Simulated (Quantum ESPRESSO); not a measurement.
## Converging the plane-wave cutoff: Sn (Imma, 2 atoms in the cell)

```
CELL_PARAMETERS angstrom
     -2.92374     2.92374     1.59477
      2.92374    -2.92374     1.59477
      2.92374     2.92374    -1.59477
ATOMIC_POSITIONS crystal
  Sn 0.26568 0.76568 0.50000
  Sn 0.00000 0.00000 0.00000
```

Level of theory: PBE, GBRV 1.5 ultrasoft (PBE) pseudopotentials (plane waves; Quantum ESPRESSO).

Base settings: ecutwfc = 40 Ry; ecutrho = 200 Ry; occupations = smearing; smearing = gaussian; degauss = 0.0073499 Ry; potentials = {Sn: sn_pbe_v1.4.uspp.F.UPF}; K_POINTS = automatic 4 4 4 0 0 0; conv_thr = 1e-11 Ry; mixing_beta = 0.5.

Moved along: ecutrho.

The second cell is the first with its lattice scaled by 0.98.

The mesh stays at the base's, so the ladder's end is converged at best in this setting alone.

Only quantities that move along the ladder and can be compared are tabulated.

The count of work is k-points × plane waves × bands × iterations; it is no time. 

The starting cell has typed, rounded lattice constants, without a prior relaxation at this level. Its lattice was rescaled by up to half a per cent. One atom was moved a little off its site on purpose. Without a gap this mesh is coarse (it stands for a supercell whose shortest vector is 13 Å).

Steps (ecutwfc): 14 Ry; 16 Ry; 18 Ry; 20 Ry; 22 Ry; 24 Ry; 28 Ry; 32 Ry; 36 Ry; 40 Ry; 44 Ry; 48 Ry; 54 Ry; 60 Ry; 70 Ry; 80 Ry; 96 Ry.

### Question
What is the coarsest ecutwfc that holds the energy of the compressed cell less the first within 0.5 meV/atom of the last step, with all finer ones?

### Answer
54 Ry, at 0.42 of the last step's count of work; the step before is off by 0.61 meV/atom.

### Question
What is the coarsest ecutwfc that holds the pressure within 1 GPa of the last step, with all finer ones?

### Answer
60 Ry; the step before is off by 1.4 GPa.

### Question
What is the coarsest ecutwfc that holds the forces within 0.005 eV/Å of the last step, with all finer ones?

### Answer
24 Ry, at 0.11 of the last step's count of work; the step before is off by 0.009 eV/Å.

```csv
ecutwfc,free energy less the last step's (meV/atom),energy of the compressed cell less the first (meV/atom),pressure (GPa),largest difference of a force vector from the last step's (eV/Å),count of work / last
14 Ry,2639.90,-35.18,-15.25,0.008,0.049
16 Ry,2456.73,198.92,20.72,0.035,0.064
18 Ry,2840.00,88.47,8.88,0.042,0.070
20 Ry,2727.14,47.29,-8.50,0.055,0.083
22 Ry,2325.36,18.00,-20.17,0.009,0.088
24 Ry,1761.65,29.82,-24.20,0.001,0.11
28 Ry,804.01,44.42,-18.04,0.000,0.16
32 Ry,320.74,35.73,-6.82,0.000,0.19
36 Ry,181.46,37.97,0.45,0.000,0.21
40 Ry,171.06,38.57,1.84,0.000,0.23
44 Ry,154.24,38.65,0.48,0.000,0.29
48 Ry,110.73,38.01,-0.43,0.000,0.38
54 Ry,47.92,38.30,0.45,0.000,0.42
60 Ry,27.19,38.66,1.74,0.000,0.50
70 Ry,22.83,38.59,1.57,0.000,0.62
80 Ry,6.02,38.61,1.51,0.000,0.71
96 Ry,0.00,38.62,1.89,0.000,1.0
```

At the lowest cutoff the pressure lies 17.1 GPa under the last step's, the usual sign of Pulay stress in an incomplete plane-wave basis.
